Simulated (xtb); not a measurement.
xtb 6.7.1, GFN2-xTB: Nb(O)(NMe2)2(OSiH3) (C[N](C)[Nb](=[O])([O][SiH3])[N](C)C), 25 atoms. The geometry is a generated start, not checked to be a minimum at this level.

```json
{
  "method": "GFN2-xTB",
  "--acc": "1 (default)",
  "--etemp (K)": "300 (default)",
  "detailed input (--input)": "none: ANC optimiser, Lindh (1995) Hessian, microcycle=20, maxdispl=1.0, hlow=0.01 (default)",
  "basis_functions": "67",
  "valence_electrons": "62"
}
```

```xyz
25

Nb     0.6253     0.3575    -0.4087
O      1.2879     1.9196    -0.5143
N      0.3195     0.0123     1.5549
C      1.2832    -0.8087     2.2696
C     -0.2228     1.0312     2.4355
H      2.1508    -0.2093     2.5983
H      0.8212    -1.2480     3.1624
H      1.6349    -1.6249     1.6294
H     -0.6569     0.5689     3.3285
H      0.5617     1.7337     2.7524
H     -1.0012     1.5895     1.9084
N     -1.2460     0.7324    -0.8662
C     -2.2013    -0.3419    -1.0691
C     -1.8020     1.9955    -1.3117
H     -3.1385    -0.1241    -0.5369
H     -2.4401    -0.4599    -2.1372
H     -1.7997    -1.2885    -0.6880
H     -2.0371     1.9583    -2.3860
H     -2.7274     2.2244    -0.7676
H     -1.0716     2.7858    -1.1277
O      1.4850    -1.1387    -1.1644
Si     2.3691    -2.1878    -1.9967
H      3.6057    -2.4371    -1.2416
H      2.6373    -1.6237    -3.3270
H      1.5631    -3.4165    -2.0965
```

Charge 0 and multiplicity 1 are set for this test and not shown to be the ground state.

The structure is relaxed from this start with --opt LEVEL for the levels crude, sloppy, loose, lax, normal, tight, vtight, extreme, once each. Up to the end of the extreme run atoms move by at most 3.6 Å along an axis.

Which level is enough to come within 1 meV of the tightest end point?

vtight: 201 cycles against 205, ending 0.0080 meV above.

| level | cycles | energy above the extreme run (meV) | gradient norm (eV/Å) |
|---|---|---|---|
| crude | 1 | 78 | 0.17 |
| sloppy | 1 | 78 | 0.17 |
| loose | 1 | 78 | 0.17 |
| lax | 3 | 77 | 0.10 |
| normal | 22 | 68 | 0.023 |
| tight | 47 | 65 | 0.023 |
| vtight | 201 | under 0.01 | 0.0012 |
| extreme | 205 | — | 0.0015 |
